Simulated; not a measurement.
Given:

```xyz
2
Lattice="0.0123 2.5908 2.5908 2.5908 0.0123 2.5908 2.5908 2.5908 0.0123" Properties=species:S:1:pos:R:3 pbc="T T T"
Be     0.0012     0.0012     0.0012
Se     1.2973     1.2973     1.2973
```

All values below come from r2SCAN with spin-orbit coupling, rigid bands (plane waves, PAW). Condition of this run: uniaxial stress along [111] of -1 GPa (compression positive) (the target of the relaxation). How the cell was made: cell and atoms relaxed with r2SCAN, then loaded as said.

### Question
Predict the hole conductivity mass (n e² τ/σ) at 300 K along the cubic axes x, y and z. Is it the same along [111]?

### Answer
0.59 mₑ along each cubic axis. It is not the same along [111]: under this tension the holes are heavier along [111] than across it.

### Question
What conductivity effective mass do dilute electrons have at 300 K?

### Answer
0.36 mₑ along the cubic axes.

### Question
And the band gap?

### Answer
2.98 eV at this level; semilocal functionals usually fall short of the measured gap.

Rigid bands, one relaxation time for all states, no polarons.
